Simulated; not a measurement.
A structure of GaS on ZrS2 (ZrS2 octahedral (1T); facing atoms over hollows or bridges; layers strained to one cell) off equilibrium:

```
CELL_PARAMETERS angstrom
      3.64892     0.00000     0.00000
     -1.82446     3.16006     0.00000
      0.00000     0.00000    28.64000
ATOMIC_POSITIONS crystal
  S  0.66667 0.33333 0.31425
  Zr 0.00000 0.00000 0.36487
  S  0.33333 0.66667 0.41550
  S  0.66667 0.33333 0.52374
  Ga 0.33333 0.66667 0.56180
  Ga 0.33333 0.66667 0.64770
  S  0.66667 0.33333 0.68575
```

All values below come from PBE+D3(BJ) (plane waves to 420 eV, PAW). Spin–orbit coupling is left out. Its k-point mesh 9×9×1, Fermi–Dirac width 0.01 eV. A dipole correction is on.

### Question
What forces act on the atoms (eV/Å, in the order given)?

### Answer
| atom | Fx | Fy | Fz |
|---|---|---|---|
| S1 | 0.000 | 0.000 | -0.089 |
| Zr2 | 0.000 | 0.000 | 0.033 |
| S3 | 0.000 | 0.000 | 0.110 |
| S4 | 0.000 | 0.000 | 0.197 |
| Ga5 | 0.000 | 0.000 | -0.183 |
| Ga6 | 0.000 | 0.000 | 0.140 |
| S7 | 0.000 | 0.000 | -0.209 |
